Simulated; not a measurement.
Consider B$_{2}$O$_{3}$ (space group P3_121, No. 152; a = 4.3491 Å, c = 8.3716 Å).

The values are results of PBEsol/PAW, without spin-orbit coupling, not measurements.

Before the change:

| Property | Value |
|---|---|
| c/a ratio | 1.925 |
| Lattice parameter a | 8.219 bohr |

One thing is altered: a hydrostatic pressure of 10 GPa.

Q: How does this affect the c/a ratio and lattice parameter a?

A: The c/a ratio shrinks by 0.114 (1.925 → 1.811); the lattice parameter a shrinks by 0.2702 bohr, from 8.219 bohr to 7.948 bohr.

Load acts through the strain it causes; cell and atoms are relaxed under it. No phonon test of stability was made. Competing high-pressure phases were not computed.
